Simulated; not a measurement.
Consider PtS₂ in the CdI2 type structure (space group P-3m1, No. 164; layered, stacked along the Cartesian z axis).

```
CELL_PARAMETERS angstrom
      3.58361     0.00000     0.00000
     -1.79180     3.10349     0.00000
      0.00000     0.00000     4.65640
ATOMIC_POSITIONS crystal
  Pt 0.00000 0.00000 0.00000
  S  0.66667 0.33333 0.25900
  S  0.33333 0.66667 0.74100
```

Level of theory: PBE-D3(BJ) (PAW; 420 eV plane waves; no spin-orbit coupling).

Before the change:

The shortest interatomic distance comes out as 2.395 Å. The In-plane lattice parameter a comes out as 3.584 Å. The band gap comes out as zero.

Now apply this change: a free-standing slab of 2 layers (6 atoms, 3 a layer) is cut normal to the stacking axis, with 15 Å of vacuum and the in-plane cell relaxed.

Predict the new shortest interatomic distance, in-plane lattice parameter a, thickness between the outermost nuclei, excess energy per area of both faces and band gap.

The shortest interatomic distance shrinks by 0.010 Å, from 2.395 Å to 2.385 Å; the in-plane lattice parameter a shrinks by 0.024 Å (3.584 Å → 3.560 Å); the thickness between the outermost nuclei is 7.23 Å; the excess energy per area of both faces (slab less bulk energy over the cell's area: twice a surface energy) comes out as 0.6 J/m²; the band gap changes from zero to 0.75 eV.

Slab and bulk use the same in-plane k-mesh (15×15). With Pt present, leaving out spin-orbit coupling can change the band edges. Whether these cells are dynamically stable was not tested. The final runs are not spin-polarised. The zero or small gap of PtS2 can change with the level of theory.
